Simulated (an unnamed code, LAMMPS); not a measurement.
**Random Si-Ge alloy, 5x5x5 cubic cells, lattice parameter by Vegard's rule**

Cell 28.73 × 28.73 × 28.73 Å, Si47Ge953, 1000 atoms. Prepared with LAMMPS with Tersoff's 1989 multicomponent potential (SiCGe.tersoff): minimisation of the atoms' positions in this fixed cell, which is stretched for the potential (3.6 GPa of tension). The cell was held fixed under DFT too.

That structure was relaxed on with PBE, support functions at accuracy medium on the grid of 370 eV in the unnamed code. Basis: localised support functions (accuracy medium) on a full density matrix. k-points: zone centre alone; occupations: Fermi-Dirac, 0.020 eV; spin polarisation not allowed. No spin-orbit coupling.

Question: What does DFT change in the classical structure?

Answer: The energy falls by 0.1 meV an atom over 2 steps; atoms move by 0.008 Å root mean square, 0.02 Å at most.
```
quantity                                                     classical minimum  after DFT steps
-----------------------------------------------------------  -----------------  ---------------
4-fold atoms (%)                                                         100.0            100.0
spread of bond angles (°)                                                  0.4              0.6
```
